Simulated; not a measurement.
Take P (space group Cmce, No. 64; a = 3.323 Å, b = 10.186 Å, c = 4.158 Å; layered, stacked along the Cartesian y axis; relaxed with 0.1 eV smearing) as the base. Axes: x, y, z lie along a, b, c of the conventional cell.

Method: PBE-D3(BJ), no spin-orbit coupling, earlier PAW set.

One thing is altered: the cell is compressed by 2.24 % along y with no lateral relaxation; the atoms relax in the strained cell.

Question: Predict the stress tensor and what it implies for the stiffness.

Answer: Stress of the strained cell less that of the base (GPa, compression positive):
```
    0.2     0.0     0.0
    0.0     1.9     0.0
    0.0     0.0     0.0
```

Then −Δσ_ii/ε with ε = -0.0224 gives secant stiffness values (nonlinear terms included at this strain): C22 ≈ 84 GPa.

Whether these cells are dynamically stable was not tested.
